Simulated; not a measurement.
Cell and atoms of molten Mo16Si32: The frame is taken from the liquid, at a set temperature of 2600 K (mean kinetic temperature of the stretch 2522 K), run with the CHGNet potential and a short-range wall. The volume is set by the preparation, not predicted. It is a model cell: composition and starting density were chosen by hand, and all elements were melted together. Levels lie close to the Fermi energy in this frame, and no moments were tried. The stretch lasted under a few ps.

```xyz
48
Lattice="8.9561 0.0000 0.0000 0.0000 8.9561 0.0000 0.0000 0.0000 8.9561" Properties=species:S:1:pos:R:3 pbc="T T T"
Mo     5.7050     7.0241     2.0019
Mo     5.6917     0.5863     1.6669
Mo     3.7841     4.6808     6.8924
Mo     3.0623     0.9599     8.6081
Mo     8.3226     0.4646     2.7762
Mo     0.9410     7.0787     6.3334
Mo     7.8577     6.6129     4.4477
Mo     6.2302     6.0750     8.1026
Mo     1.3970     8.0834     3.6652
Mo     6.9395     1.6889     6.1141
Mo     5.1013     2.6565     8.1128
Mo     8.8232     3.4492     3.9973
Mo     2.2553     3.9421     2.4512
Mo     8.8564     4.2796     0.6811
Mo     4.4929     1.8111     4.1127
Mo     0.5053     2.3015     7.2163
Si     5.6308     6.7183     6.0859
Si     6.2541     8.7459     4.3371
Si     6.7737     2.0569     3.7919
Si     3.3597     6.4624     1.7516
Si     3.6851     8.5266     3.0620
Si     7.5068     1.2145     8.4838
Si     0.1954     0.6893     5.1784
Si     2.1021     8.4893     1.2846
Si     6.6989     2.9679     1.1323
Si     1.7442     1.6092     3.3953
Si     7.5790     3.5262     7.6776
Si     3.5663     6.8649     5.2902
Si     7.4836     8.0064     6.5989
Si     1.9590     3.1870     0.0173
Si     1.6528     4.9439     7.6567
Si     0.6949     8.8923     8.0247
Si     2.7085     3.7107     4.7190
Si     4.3707     0.1142     5.9058
Si     8.9143     4.8074     6.0879
Si     5.7776     3.7096     5.4752
Si     4.7949     4.6353     0.5372
Si     4.8505     4.6069     3.2257
Si     8.5859     6.1414     8.0565
Si     7.1928     4.7917     2.6770
Si     3.5387     7.1332     7.6378
Si     2.9716     2.2768     6.5099
Si     8.5071     7.2574     2.0459
Si     0.6076     2.1937     1.4761
Si     3.9762     2.4885     1.3671
Si     0.8667     5.7213     2.9814
Si     7.6629     8.0557     0.3041
Si     5.0518     8.2033     8.7543
```

Computed with PBE, scalar-relativistic without spin-orbit coupling (plane waves to 420 eV, PAW). Sampling: one k-point at (1/4, 1/4, 1/4); Fermi-Dirac width 0.1 eV; no spin polarisation. One k-point is coarse where levels lie close to the Fermi energy, as here: forces can move by some tenths of an eV/Å on a denser mesh.

**Question.** What static pressure (without the ions' kinetic part) does the frame have on this sampling and cutoff?

**Answer.** 8.45 GPa

**Question.** Which atoms bear the largest forces, and how large is the r.m.s. force component?

**Answer.** Si17 (3.81 eV/Å along [0.02, -0.21, -0.98]), Si43 (3.47 eV/Å along [0.27, -0.86, 0.42]), Si27 (3.45 eV/Å along [-0.70, 0.71, 0.00]), Mo13 (3.40 eV/Å along [0.92, -0.29, -0.27]), Si28 (3.29 eV/Å along [-0.81, -0.08, -0.58]), Si19 (3.07 eV/Å along [0.26, 0.47, -0.84]), Si30 (3.06 eV/Å along [1.00, -0.05, 0.03]), Mo3 (3.02 eV/Å along [0.86, 0.47, -0.21]). The r.m.s. component is 1.24 eV/Å.
